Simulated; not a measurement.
Start from ZnS in the wurtzite structure (space group P6_3mc, No. 186; a = 3.845 Å, c = 6.306 Å). Axes: x lies along a and z along c of the hexagonal cell.

Structures relaxed with the program, PBE, PAW, cutoff 420 eV, no spin-orbit coupling, earlier PAW set.

Base:

Simulated powder pattern, Co Kα, λ = 1.79026 Å (kinematic, ideal powder, no thermal factors, no anomalous dispersion; the 10 strongest lines at most, above 2 %, up to 2θ = 90°):

| 2θ (°) | I/Imax (%) | hkl |
|---|---|---|
| 31.19 | 91 | (100) |
| 32.99 | 59 | (002) |
| 35.39 | 100 | (101) |
| 46.03 | 35 | (102) |
| 55.50 | 69 | (110) |
| 60.48 | 69 | (103) |
| 65.04 | 11 | (200) |
| 66.09 | 46 | (112) |
| 67.57 | 16 | (201) |
| 86.61 | 26 | (203) |

After one change:

Simulated powder pattern, Co Kα, λ = 1.79026 Å (kinematic, ideal powder, no thermal factors, no anomalous dispersion; the 10 strongest lines at most, above 2 %, up to 2θ = 90°):

```
2θ (°)  I/Imax (%)
------  ----------
31.48           86
32.35           44
32.99           85
35.66          100
36.44           48
55.50           34
57.15           62
60.65           71
61.18           33
67.59           41
```

**Question.** Which of these changes matches the shifts?
A) uniaxial strain ε_yy = −3.50 %
B) isotropic strain +5.88 %
C) biaxial strain +0.59 %, plane normal [001], relaxed out of plane
D) biaxial strain +0.45 %, plane normal [001], relaxed out of plane

**Answer.** A, uniaxial strain ε_yy = −3.50 %. Its volume per atom is 19.48 Å³ against 20.19 Å³, and its space group is Cmc2_1 (No. 36).

No phonon test of stability was made.
